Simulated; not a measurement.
A stack in vacuum: TiSe2 (1×1) on GaS (1×1), started at parallel, no shift (TiSe2 octahedral (1T); facing Se atop S, which symmetry holds and which is mostly a maximum against sliding; layers strained to one cell).

The numbers are results of PBE+D3(BJ) (plane waves to 420 eV, PAW), not measurements. No spin–orbit coupling; the runs are not spin-polarised. Its k-point mesh 15×15×1, Fermi–Dirac width 0.05 eV. A dipole correction is on.

**Question.** Predict its spacing, binding and band alignment.

**Answer.** The gap between facing atomic planes is 3.58 Å. The step of the vacuum level across the stack (top less bottom) comes out as +0.21 eV and the in-plane strain of TiSe2 against the same sheet relaxed alone is +3.1 %. The interaction energy of the frozen layers is -15.5 meV/Å² and the interaction energy without the D3 term at this geometry is +2.8 meV/Å². The work functions of the lower and upper faces comes out as 5.20 and 5.41 eV. The electron and hole barriers of GaS, by shifting the isolated sheet's edges rigidly with the potential inside it comes out as 1.47 and 1.07 eV and the work function of the isolated TiSe2 layer, frozen as in the stack, on the side that would face GaS comes out as 5.37 eV. The electron barrier by the Schottky–Mott rule, from the layers frozen as in the stack is 1.65 eV.
